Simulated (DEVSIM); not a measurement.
**Mo/ZrO2/p-In0.53Ga0.47As capacitor**

Device: Mo/ZrO2/p-In0.53Ga0.47As capacitor, at 300 K.

```
layer (left to right)        material  thickness (nm)  Na (cm⁻³)
---------------------  --------------  --------------  ---------
1                                ZrO2            12.0          -
2                      In0.53Ga0.47As            3700     2.3e16
```

Metal gate on the left, work function 4.6 eV. Fixed charge at the semiconductor interface 0 cm⁻² (in units of +e); interface traps 3e11 cm⁻² eV⁻¹, uniform in energy, neutral level at 0.5 of the gap above the valence band.

This is a model device: material constants are rounded textbook-type values typed into the input, and sizes, dopings and lifetimes were drawn at random. Values at 300 K.

```csv
parameter,ZrO2,In0.53Ga0.47As
gap (eV),5.7,0.74
affinity (eV),2.6,4.51
permittivity,25,13.9
Nc (cm⁻³),-,2.1e17
Nv (cm⁻³),-,7.7e18
```

Model (solved in DEVSIM): 1D Poisson equation in equilibrium, Boltzmann statistics, complete ionisation; no quantum confinement or tunnelling. Metal contacts follow the ideal Schottky-Mott rule: no Fermi-level pinning, no interface dipoles.

```
Item                                            Result
----------------------------------------  ------------
Flat-band voltage                              -0.51 V
Threshold voltage (band bending 2φF)            0.08 V
Minimum of the low-frequency capacitance  0.117 μF/cm²
Capacitance of the dielectric stack        1.84 μF/cm²
```
